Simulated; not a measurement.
## VO2 under a change: pressure 0.7 GPa

Take VO2 (space group I4/mmm, No. 139; a = 8.339 Å, c = 3.766 Å; ferromagnetic; a cell from a computed database, its experimental status unchecked) as the base.

It is then changed as follows: cell and atoms relaxed at a pressure of 0.7 GPa.

Computed with Kohn–Sham DFT with the PBEsol functional, run with PAW and 420 eV plane waves, spin-orbit coupling left out. Γ-centred 11×11×11 mesh, Fermi–Dirac width 0.05 eV.

```csv
quantity,base,changed,shift
volume per atom,10.91 Å³,10.87 Å³,-0.04 Å³
density,4.21 g/cm³,4.22 g/cm³,+0.01 g/cm³
lattice parameter a,8.339 Å,8.327 Å,-0.012 Å
band gap,zero,zero,–
magnetic state,ferromagnetic,ferromagnetic,–
```

The magnetic state is the one reached from the starting moments; the real material's order can differ, and small cells can't hold many antiferromagnetic ones. Load acts through the strain it causes; cell and atoms are relaxed under it. Stability against distortions was not tested. No Hubbard U is applied, and correlation can decide whether such a compound is a metal.
